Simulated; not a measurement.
Cell and atoms of amorphous Mo$_{20}$Si$_{10}$N$_{20}$: The frame is taken from the quench, at a set temperature of 300 K (mean kinetic temperature of the stretch 366 K), run with the CHGNet potential and a short-range wall. N atoms were pushed apart under 1.9 Å during the dynamics, to hinder bonds among them. The volume is set by the preparation, not predicted. It is a model cell: composition and starting density were chosen by hand, and all elements were melted together. Formal charges leave 100 electrons over. Levels lie close to the Fermi energy in this frame, and no moments were tried. The stretch lasted under a few ps.

```yaml
crystal:
  lattice:
    - [8.24213, 0.00000, 0.00000]
    - [0.00000, 8.24213, 0.00000]
    - [0.00000, 0.00000, 8.24213]
  atoms:
    - { symbol: Mo, position: [0.61173, 0.07020, 0.53683] }
    - { symbol: Mo, position: [0.12195, 0.84016, 0.46008] }
    - { symbol: Mo, position: [0.86307, 0.62508, 0.41111] }
    - { symbol: Mo, position: [0.94478, 0.11924, 0.63710] }
    - { symbol: Mo, position: [0.81632, 0.80048, 0.99938] }
    - { symbol: Mo, position: [0.63475, 0.52180, 0.15833] }
    - { symbol: Mo, position: [0.68019, 0.19915, 0.25414] }
    - { symbol: Mo, position: [0.31208, 0.10372, 0.32690] }
    - { symbol: Mo, position: [0.25126, 0.36531, 0.07924] }
    - { symbol: Mo, position: [0.57741, 0.61068, 0.58828] }
    - { symbol: Mo, position: [0.54905, 0.89223, 0.20860] }
    - { symbol: Mo, position: [0.17081, 0.86598, 0.77364] }
    - { symbol: Mo, position: [0.89997, 0.17148, 0.99418] }
    - { symbol: Mo, position: [0.55621, 0.97468, 0.83713] }
    - { symbol: Mo, position: [0.36417, 0.65048, 0.32797] }
    - { symbol: Mo, position: [0.52168, 0.33426, 0.84128] }
    - { symbol: Mo, position: [0.00598, 0.28533, 0.31090] }
    - { symbol: Mo, position: [0.84403, 0.81456, 0.66405] }
    - { symbol: Mo, position: [0.42885, 0.66366, 0.86965] }
    - { symbol: Mo, position: [0.78566, 0.50489, 0.85129] }
    - { symbol: Si, position: [0.14407, 0.33355, 0.77799] }
    - { symbol: Si, position: [0.85090, 0.96498, 0.38092] }
    - { symbol: Si, position: [0.04572, 0.57139, 0.08340] }
    - { symbol: Si, position: [0.35121, 0.12963, 0.67231] }
    - { symbol: Si, position: [0.45446, 0.14531, 0.06179] }
    - { symbol: Si, position: [0.72634, 0.34820, 0.57757] }
    - { symbol: Si, position: [0.18143, 0.93873, 0.07754] }
    - { symbol: Si, position: [0.14132, 0.52836, 0.50252] }
    - { symbol: Si, position: [0.39976, 0.87020, 0.56480] }
    - { symbol: Si, position: [0.46998, 0.34296, 0.45208] }
    - { symbol: N, position: [0.13283, 0.50512, 0.28065] }
    - { symbol: N, position: [0.78715, 0.39520, 0.34855] }
    - { symbol: N, position: [0.81017, 0.00782, 0.83163] }
    - { symbol: N, position: [0.65171, 0.72814, 0.81039] }
    - { symbol: N, position: [0.28020, 0.86012, 0.25333] }
    - { symbol: N, position: [0.62829, 0.68412, 0.35934] }
    - { symbol: N, position: [0.15219, 0.12505, 0.79438] }
    - { symbol: N, position: [0.04019, 0.67375, 0.61512] }
    - { symbol: N, position: [0.86710, 0.63129, 0.17846] }
    - { symbol: N, position: [0.35106, 0.88266, 0.96229] }
    - { symbol: N, position: [0.06794, 0.35723, 0.57727] }
    - { symbol: N, position: [0.39718, 0.56913, 0.10133] }
    - { symbol: N, position: [0.34678, 0.51157, 0.52680] }
    - { symbol: N, position: [0.07298, 0.77643, 0.00090] }
    - { symbol: N, position: [0.70340, 0.32029, 0.02500] }
    - { symbol: N, position: [0.79217, 0.99456, 0.16044] }
    - { symbol: N, position: [0.29799, 0.46241, 0.85315] }
    - { symbol: N, position: [0.11872, 0.13175, 0.13825] }
    - { symbol: N, position: [0.01502, 0.41172, 0.93386] }
    - { symbol: N, position: [0.07203, 0.07586, 0.42406] }
```

The numbers are results of PBE, scalar-relativistic without spin-orbit coupling (plane waves to 420 eV, PAW), not measurements. Sampling: one k-point at (1/4, 1/4, 1/4); Fermi-Dirac width 0.1 eV; no spin polarisation. One k-point is coarse where levels lie close to the Fermi energy, as here: forces can move by some tenths of an eV/Å on a denser mesh.

Question: What static pressure (without the ions' kinetic part) does the frame have on this sampling and cutoff?

Answer: 13.16 GPa

Question: What forces act on the atoms?

Answer: 
| atom | Fx | Fy | Fz |
|---|---|---|---|
| Mo1 | 1.27 | 0.43 | -0.37 |
| Mo2 | 0.34 | 1.90 | -1.30 |
| Mo3 | -0.44 | 0.04 | 0.76 |
| Mo4 | -1.03 | 1.50 | -0.13 |
| Mo5 | -1.83 | -0.15 | -1.41 |
| Mo6 | 0.64 | -0.58 | 0.06 |
| Mo7 | 0.60 | 0.01 | 0.15 |
| Mo8 | 0.31 | 1.10 | 1.28 |
| Mo9 | 0.18 | -0.49 | 1.68 |
| Mo10 | 0.07 | -0.13 | 1.16 |
| Mo11 | 0.38 | -0.67 | 0.51 |
| Mo12 | -0.11 | 0.16 | -0.30 |
| Mo13 | -0.15 | 0.86 | -0.49 |
| Mo14 | 0.05 | -1.47 | 0.04 |
| Mo15 | 1.38 | -0.16 | -0.83 |
| Mo16 | -0.40 | -0.63 | -0.50 |
| Mo17 | 1.08 | -2.11 | 1.14 |
| Mo18 | -1.15 | 0.49 | 2.15 |
| Mo19 | -0.13 | 1.69 | 2.91 |
| Mo20 | -0.93 | -0.47 | -0.75 |
| Si21 | 0.05 | 1.86 | -0.70 |
| Si22 | -0.37 | -0.56 | -0.88 |
| Si23 | -0.54 | 1.97 | 0.25 |
| Si24 | -0.62 | 0.77 | -0.21 |
| Si25 | 0.53 | 0.12 | -0.09 |
| Si26 | 0.78 | 0.15 | 0.04 |
| Si27 | 0.73 | -1.57 | 1.36 |
| Si28 | 1.43 | 0.03 | 0.55 |
| Si29 | -0.05 | -0.99 | 0.46 |
| Si30 | -1.75 | -0.32 | 0.13 |
| N31 | 0.56 | 0.17 | -0.90 |
| N32 | 0.55 | -0.14 | 0.53 |
| N33 | 0.54 | 0.52 | 0.01 |
| N34 | 1.41 | -0.91 | -0.64 |
| N35 | -0.93 | 1.00 | -0.31 |
| N36 | -1.60 | 1.12 | -1.89 |
| N37 | -0.19 | -0.80 | -0.76 |
| N38 | 0.06 | -0.05 | 1.11 |
| N39 | -0.71 | 0.95 | -2.94 |
| N40 | 0.32 | 1.06 | -1.35 |
| N41 | -0.37 | -2.06 | 1.83 |
| N42 | 0.65 | 0.49 | 0.26 |
| N43 | 1.42 | -1.33 | 0.55 |
| N44 | -1.14 | -1.13 | 0.13 |
| N45 | -0.03 | 0.34 | -1.21 |
| N46 | 0.50 | -0.96 | 1.60 |
| N47 | 0.15 | -1.78 | -1.92 |
| N48 | -0.77 | 0.39 | -1.43 |
| N49 | -0.33 | -0.27 | 0.44 |
| N50 | -0.43 | 0.62 | 0.24 |
(forces in eV/Å)
